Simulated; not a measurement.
A 65-atom cell of Be on the B site + 1 H in zinc-blende BN, charge 0, off equilibrium (a step of a relaxation). These are PBE, PAW (plane waves to 420 eV) values and carry that method's errors. 2×2×2 shifted k-points, no spin polarisation. The relaxation began from host sites, with small random moves. Other starts of this defect can end lower.

```
65
Lattice="7.250 0.000 0.000 0.000 0.000 -7.250 0.000 7.250 0.000" Properties=species:S:1:pos:R:3 pbc="T T T"
Be    -0.215     0.215     0.286
B     -0.034     1.797    -1.766
B      1.859     1.832    -0.032
B      1.840     0.002    -1.759
N      0.848     2.715    -0.893
N      0.877     0.943    -2.756
N      2.706     0.964    -0.897
N      2.720     2.712    -2.724
B      0.058     3.629     0.014
B     -0.020     5.484    -1.844
B      1.864     5.467     0.011
B      1.806     3.625    -1.819
N      1.085     6.163    -1.020
N      0.883     4.477    -2.732
N      2.777     4.537    -0.920
N      2.683     6.337    -2.671
B      0.015     0.027    -3.573
B     -0.048     1.808    -5.473
B      1.813     1.821    -3.626
B      1.849     0.003    -5.390
N      0.956     2.744    -4.510
N      0.890     0.854    -6.318
N      2.693     0.853    -4.523
N      2.739     2.763    -6.378
B     -0.004     3.630    -3.631
B     -0.020     5.473    -5.481
B      1.812     5.428    -3.624
B      1.812     3.619    -5.444
N      0.881     6.328    -4.479
N      0.945     4.519    -6.388
N      2.711     4.535    -4.535
N      2.761     6.313    -6.313
B      3.615    -0.056    -0.018
B      3.617     1.816    -1.810
B      5.452     1.863     0.028
B      5.415     0.046    -1.781
N      4.495     2.724    -0.859
N      4.577     0.869    -2.730
N      6.284     0.911    -0.911
N      6.336     2.716    -2.659
B      3.624     3.617    -0.004
B      3.630     5.430    -1.816
B      5.487     5.404     0.001
B      5.437     3.630    -1.820
N      4.591     6.343    -0.908
N      4.538     4.525    -2.718
N      6.370     4.554    -0.858
N      6.391     6.319    -2.746
B      3.619    -0.004    -3.631
B      3.631     1.818    -5.442
B      5.443     1.813    -3.618
B      5.382    -0.019    -5.452
N      4.530     2.727    -4.527
N      4.475     0.887    -6.352
N      6.351     0.965    -4.540
N      6.348     2.659    -6.345
B      3.628     3.632    -3.629
B      3.630     5.442    -5.432
B      5.433     5.430    -3.622
B      5.442     3.629    -5.431
N      4.535     6.285    -4.520
N      4.584     4.516    -6.366
N      6.285     4.528    -4.517
N      6.321     6.399    -6.337
H      0.527    -0.443    -0.487
```

Task: Which atoms (counted from 1) feel the largest forces, and how much energy is released by the end of this relaxation?

Result: 
```tsv
atom	Fx	Fy	Fz	size (eV/Å)
N22	5.33	3.56	1.84	6.67
N64	-2.13	-5.55	2.55	6.47
Be1	-2.75	2.53	-1.48	4.02
N13	-2.14	3.13	0.23	3.80
B10	1.04	-3.51	-0.23	3.67
B11	1.33	-3.26	0.34	3.54
```
Relaxation lowers the energy by 4.00 eV.
